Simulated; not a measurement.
Surface dipole of C on the unreconstructed (111) surface of fcc Ag against coverage, at the site 'hollow Ag-Ag-Ag over Ag at depth 4.7 Å', the lowest in the largest cell among the sites where it stayed whole and in place in three cells or more (slabs this thin don't tell apart sites within some 0.05 eV). Each cell holds one C; the change of the work function counts from the clean slab in the same cell, the adsorption energy from an atom of graphite (no zero-point or thermal terms).

Method: PBE (plane waves to 420 eV, PAW).

Slabs of 4 planes (7.1 Å), the lower half held, dipole-corrected, Fermi-Dirac smearing 0.1 eV, no spin-orbit coupling. All moments started at zero, so the zero moments below don't rule out a magnetic state.

| area an adsorbate A (Å²) | k-mesh | Δφ (eV) | E_ads (eV) | height (Å) | moment of the cell (μB) |
|---|---|---|---|---|---|
| 29.8 | 6x6 | 0.89 | 4.38 | 1.05 | 0.00 |
| 14.9 | 6x12 | 1.38 | 4.69 | 1.11 | 0.00 |
| 7.5 | 12x12 | 2.18 | 5.06 | 1.33 | 0.00 |

Q: Work out the dipole that each adsorbate adds along the outward normal, from the Helmholtz relation, and say how it changes with coverage.

A: A sheet of dipoles p at n = 1/A per area shifts the vacuum level, Δφ = −e n p/ε₀, so p = −ε₀ A Δφ/e with ε₀ = 0.005526 e/(V·Å) and 1 e·Å = 4.803 D. A = 29.8 Å²: p = -0.147 e·Å = -0.70 D. A = 14.9 Å²: p = -0.114 e·Å = -0.55 D. A = 7.5 Å²: p = -0.090 e·Å = -0.43 D. The dipole points into the surface at the lowest coverage (positive end inward, raising the work function) and keeps 62 % of that size in the densest layer.

Topping's model of dipoles that weaken each other is not fitted: it wants three cells n × n with a clear dipole that keeps its sign and shrinks with coverage.

Binding. From the thinnest to the densest layer E_ads moves by 0.68 eV: binding is weaker in the densest layer. The k-meshes are equally dense in all three cells, but the slabs are thin, which leaves some hundredths of an eV open.
